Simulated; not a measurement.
A structure of (ScN)6/(TiN)6 rock salt (001) superlattice on TiN -3.0% off equilibrium:

```xyz
24
Lattice="2.9128 0.0000 0.0000 0.0000 2.9128 0.0000 0.0000 0.0000 27.3971" Properties=species:S:1:pos:R:3 pbc="T T T"
Sc     0.0000     0.0000     0.0000
N      1.4564     1.4564     0.0000
Sc     1.4564     1.4564     2.3978
N      0.0000     0.0000     2.3978
Sc     0.0000     0.0000     4.7956
N      1.4564     1.4564     4.7956
Sc     1.4564     1.4564     7.1933
N      0.0000     0.0000     7.1933
Sc     0.0000     0.0000     9.5911
N      1.4564     1.4564     9.5911
Sc     1.4564     1.4564    11.9889
N      0.0000     0.0000    11.9889
Ti     0.0000     0.0000    14.2720
N      1.4564     1.4564    14.2720
Ti     1.4564     1.4564    16.4404
N      0.0000     0.0000    16.4404
Ti     0.0000     0.0000    18.6088
N      1.4564     1.4564    18.6088
Ti     1.4564     1.4564    20.7772
N      0.0000     0.0000    20.7772
Ti     0.0000     0.0000    22.9456
N      1.4564     1.4564    22.9456
Ti     1.4564     1.4564    25.1140
N      0.0000     0.0000    25.1140
```

Calculation: PBE (plane waves to 420 eV, PAW). Scalar-relativistic, without spin–orbit coupling; the runs are not spin-polarised. Its k-point mesh 13×13×2, Fermi–Dirac width 0.05 eV.

Question: What forces act on the atoms (eV/Å, in the order given), and what is the pressure?

Answer: 
```
atom     Fx     Fy      Fz
----  -----  -----  ------
Sc1   0.000  0.000   0.235
N2    0.000  0.000  -0.386
Sc3   0.000  0.000   0.158
N4    0.000  0.000  -0.149
Sc5   0.000  0.000   0.042
N6    0.000  0.000  -0.057
Sc7   0.000  0.000  -0.042
N8    0.000  0.000   0.057
Sc9   0.000  0.000  -0.158
N10   0.000  0.000   0.149
Sc11  0.000  0.000  -0.235
N12   0.000  0.000   0.386
Ti13  0.000  0.000   0.000
N14   0.000  0.000  -0.004
Ti15  0.000  0.000  -0.098
N16   0.000  0.000  -0.018
Ti17  0.000  0.000   0.093
N18   0.000  0.000  -0.028
Ti19  0.000  0.000  -0.093
N20   0.000  0.000   0.028
Ti21  0.000  0.000   0.098
N22   0.000  0.000   0.018
Ti23  0.000  0.000   0.000
N24   0.000  0.000   0.004
```

Pressure: 28.74 GPa.
